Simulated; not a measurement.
Terminations of the (100) surface of germanium, measured from the surface '1 pair of surface atoms bonded, H on every dangling bond'. Atoms come from or go to: C: graphite, Cl: ½ Cl2(g), Ge: germanium, H: ½ H2(g), I: ½ I2(g), P: black phosphorus, Si: silicon. ΔE is the energy of forming the row's surface from that one (negative: more stable at these reservoirs); the vacuum level's shift is aligned on the shared bottom. No zero-point or thermal terms. These are constructed structures in small cells; real faces may alloy, dewet or reconstruct in larger ones, and not all known structures of the face are among them. Slabs of about 17 Å, Fermi-Dirac smearing of 0.025 eV. Bottom of the slabs: built like the top, H on every dangling bond, free. Relaxed from the named starts with such symmetry as they have, on meshes of like density; energies extrapolated to zero smearing; spin only where a row says so; no spin-orbit coupling, no U. Brackets mark spin-polarised runs, whose order is one that fits the cell. Where a second, spin-polarised start was run, the lower counts. A dash marks a value that is undefined for that row (no clear gap, or no work function of a gapped slab) or was not read reliably on its mesh.

Level of theory: PBE (plane waves to 420 eV, PAW).

| surface | atoms added per 1x1 | ΔE per 1x1 (eV) | shift of the vacuum level (eV) | work function (eV) |
|---|---|---|---|---|
| 1 pair of surface atoms bonded, H on 1 of 2 dangling bonds, none on a paired Ge at depth 0.0 Å [spin, 0.3 μB a cell] | -0.5 H | 0.34 | 0.08 | 4.59 |
| 1 pair of surface atoms bonded, I on every dangling bond | -1 H, +1 I | -0.74 | 0.74 | – |
| 1 pair of surface atoms bonded, P on one of 2 surface atoms (three bonds, no cap there), H on every dangling bond elsewhere | -0.5 Ge, -0.5 H, +0.5 P | (withheld) | 0.49 | – |
| 1 pair of surface atoms bonded, Si on all surface atoms, no caps | -1 Ge, -1 H, +1 Si | 0.82 | 0.26 | – |
| 1 pair of surface atoms bonded, C on one of 2 atoms under the surface, H on every dangling bond (like top atoms buckled by 0.7 Å) | +0.5 C, -0.5 Ge | 1.39 | 0.12 | – |
| 1 pair of surface atoms bonded, Si on all atoms bonded under the surface atoms, no caps | -1 Ge, -1 H, +1 Si | (withheld) | 0.08 | – |
| 1 pair of surface atoms bonded, P on one of 2 atoms under the surface, no caps [spin start, no net moment] | -0.5 Ge, -1 H, +0.5 P | 0.41 | 0.08 | 4.41 |
| 1 pair of surface atoms bonded, P on one of 2 surface atoms, no caps [spin start, no net moment] | -0.5 Ge, -1 H, +0.5 P | 0.34 | 0.40 | 4.80 |
| 1 pair of surface atoms bonded, C on one of 2 atoms under the surface, no caps (2 C–Ge bonds formed) | +0.5 C, -0.5 Ge, -1 H | 1.83 | -0.08 | – |
| 1 pair of surface atoms bonded, Si on one of 2 atoms under the surface, no caps | -0.5 Ge, -1 H, +0.5 Si | (withheld) | 0.09 | – |
| 1 pair of surface atoms bonded, Si on the surface atoms and those under them, Cl on every dangling bond | +1 Cl, -2 Ge, -1 H, +2 Si | (withheld) | 0.99 | – |
| 1 pair of surface atoms bonded, C on one of 2 surface atoms, Cl on every dangling bond | +0.5 C, +1 Cl, -0.5 Ge, -1 H | 0.16 | 1.38 | – |

Question: Fill in the missing entries.

Answer: 
- 1 pair of surface atoms bonded, P on one of 2 surface atoms (three bonds, no cap there), H on every dangling bond elsewhere, ΔE per 1x1 (eV): 0.01
- 1 pair of surface atoms bonded, Si on all atoms bonded under the surface atoms, no caps, ΔE per 1x1 (eV): 0.66
- 1 pair of surface atoms bonded, Si on one of 2 atoms under the surface, no caps, ΔE per 1x1 (eV): 0.57
- 1 pair of surface atoms bonded, Si on the surface atoms and those under them, Cl on every dangling bond, ΔE per 1x1 (eV): -1.55
